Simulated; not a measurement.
Consider AgI in the rock salt structure (space group Fm-3m, No. 225; a = 6.031 Å; a model cell, its experimental status unchecked). Axes: x, y, z lie along the cube axes.

Perturbation: biaxial strain +1.12 %, plane normal [001], relaxed out of plane (Cartesian); in-plane vectors clamped, the third vector and the atoms free.

Levels (PAW): PBE-D3(BJ) (420 eV, no spin-orbit coupling); HSE06 (420 eV, no spin-orbit coupling); PBE+SOC (420 eV, spin-orbit coupling included).

One geometry, relaxed with PBE-D3(BJ), under each level:

```json
[
 {"level": "PBE-D3(BJ)", "band gap": "0.49 eV", "lowest conduction level above the VBM at special points": "M 0.49 eV; X 0.55 eV; Γ 0.98 eV", "electron mass": "0.42 mₑ along k, 0.23 mₑ across (at M)"},
 {"level": "HSE06", "band gap": "1.61 eV", "lowest conduction level above the VBM at special points": "M 1.61 eV; X 1.68 eV; Γ 2.16 eV", "electron mass": "–"},
 {"level": "PBE+SOC", "band gap": "[?]", "lowest conduction level above the VBM at special points": "[?]", "electron mass": "0.42 mₑ along k, 0.23 mₑ across (at M)"}
]
```

Give the withheld PBE+SOC results.


- PBE+SOC, band gap: 0.30 eV
- PBE+SOC, lowest conduction level above the VBM at special points: M 0.30 eV; X 0.36 eV; Γ 0.80 eV; S₀ 1.64 eV

Single points use the geometry relaxed with PBE-D3(BJ). HSE06 was sampled on its mesh, a few special points and the semilocal edge points, so its gap is an upper bound. Differences between runs with and without spin-orbit coupling are approximate. With I present, leaving out spin-orbit coupling can change the band edges. Masses are band curvatures over ±0.01 Å⁻¹ around the edge. Along k means along the line from Γ to the band edge. Whether these cells are dynamically stable was not tested. The base started in Pnma and relaxed to Fm-3m at this level. This is not the structure that AgI has at room temperature and ambient pressure. Labels are those of the standard path for the cell's own space group.
